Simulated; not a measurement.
**BaSnO3, response to strain**

Take BaSnO$_{3}$ in the cubic perovskite structure (space group Pm-3m, No. 221) as the base.

```xyz
5
Lattice="4.1219 0.0000 0.0000 0.0000 4.1219 0.0000 0.0000 0.0000 4.1219" Properties=species:S:1:pos:R:3 pbc="T T T"
Ba     0.0000     0.0000     0.0000
Sn     2.0609     2.0609     2.0609
O      0.0000     2.0609     2.0609
O      2.0609     2.0609     0.0000
O      2.0609     0.0000     2.0609
```

Cartesian axes are those of the cell as printed.

Strains are applied to the cell and any free atomic positions relax; under biaxial strain the out-of-plane vector relaxes too.

Computed with PBEsol, no SOC.

Notes on the quantities. pressure: mean of the normal stresses, compression positive.

```csv
variant,pressure,band gap,gap character
base,0.00 GPa,0.86 eV,"indirect, R → Γ"
"biaxial strain +1.43 %, plane normal [001], relaxed out of plane",___,0.60 eV,"indirect, A → Γ"
"biaxial strain +2.45 %, plane normal [001], relaxed out of plane",-4.55 GPa,___,"indirect, A → Γ"
isotropic strain −1.47 %,7.50 GPa,1.42 eV,"indirect, R → Γ"
```

Problem. What belongs in the blanks?

Solution. 
- biaxial strain +1.43 %, plane normal [001], relaxed out of plane, pressure: -2.81 GPa
- biaxial strain +2.45 %, plane normal [001], relaxed out of plane, band gap: 0.43 eV

No phonon test of stability was made. k-point labels follow each cell's own Brillouin zone.
